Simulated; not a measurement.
**What 7 GPa does to Mn3Sn**

Base system: Mn3Sn (space group P6_3/mmc, No. 194; a = 5.367 Å, c = 4.246 Å; run as a collinear ferromagnet, whereas real Mn3Sn is a non-collinear, triangular antiferromagnet).

It is then changed as follows: a hydrostatic pressure of 7 GPa.

All numbers come from PBEsol, PAW, 420 eV (no spin-orbit coupling). Γ-centred 10×10×11 mesh, Fermi–Dirac width 0.05 eV.

The volume per atom shrinks by 0.49 Å³ to 12.75 Å³ and the lattice parameter a decreases by 0.070 Å (5.367 Å → 5.297 Å). The c/a ratio hardly moves (0.791 → 0.792) and the shortest interatomic distance decreases by 0.016 Å to 2.412 Å. The enthalpy H = E + PV relative to the base's energy is +0.57 eV/atom and the band gap is still zero. The magnetic state remains ferromagnetic and the largest site moment decreases by 0.1 μB, from 1.6 μB to 1.5 μB.

Site moments (μB): Mn 1.5, Mn 1.5, Mn 1.5, Mn 1.5, Mn 1.5, Mn 1.5, Sn 0.0, Sn 0.0.

The magnetic state is the one reached from the starting moments; lower states, the triangular antiferromagnetic one among them, were not searched for. The lattice, the moments and their response to pressure are those of the ferromagnetic model, not of the real magnetic order. Relaxations can't break the symmetry they start with, and stability was not tested.
